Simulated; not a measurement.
zinc blende CdTe, (110) cell, strained to Sn -3.0% (held in plane at the lattice of Sn strained by -3 %) (the substrate's cell is 0.1 % off cubic on its mesh, so the two in-plane strains differ): strain -2.36 and -2.50 % in plane, +2.29 % along the normal after relaxing.

```yaml
crystal:
  lattice:
    - [4.56908, 0.00000, 0.00000]
    - [0.00000, 6.45244, 0.00000]
    - [0.00000, 0.00000, 4.78659]
  atoms:
    - { symbol: Cd, position: [0.00000, 0.99525, 0.00000] }
    - { symbol: Te, position: [0.50000, 0.25475, 0.00000] }
    - { symbol: Cd, position: [0.50000, 0.49525, 0.50000] }
    - { symbol: Te, position: [0.00000, 0.75475, 0.50000] }
```

Values marked by level come from PBE (plane waves to 420 eV, PAW); r2SCAN (plane waves to 500 eV, PAW); PBE with spin-orbit coupling (plane waves to 420 eV, PAW); HSE06 (plane waves to 420 eV, PAW); HSE06 with spin-orbit coupling (plane waves to 420 eV, PAW). Geometries and values that name no level are of the first. Values not marked SOC have no spin–orbit coupling. Its k-point mesh 7×5×7, Fermi–Dirac width 0.01 eV. HSE06 ran on meshes of its own (5×3×4, 4×3×4); its edges and gaps are taken over the mesh and over extra points off it, mostly where PBE has its edges.

All levels ran on one geometry.

```csv
level,mesh,gap (eV),valence edge over the mean potential (eV),conduction edge (eV)
PBE,7×5×7,0.57,0.08,0.65
r2SCAN,7×5×7,1.05,-0.17,0.89
HSE06,5×3×4,[?],[?],[?]
PBE+SOC,7×5×7,0.32,0.33,0.66
HSE06+SOC,4×3×4,[?],[?],[?]
```

Task: Fill in the missing entries.

Result: 
- HSE06, gap (eV): 1.40
- HSE06, valence edge over the mean potential (eV): -0.39
- HSE06, conduction edge (eV): 1.01
- HSE06+SOC, gap (eV): 1.13
- HSE06+SOC, valence edge over the mean potential (eV): -0.11
- HSE06+SOC, conduction edge (eV): 1.01
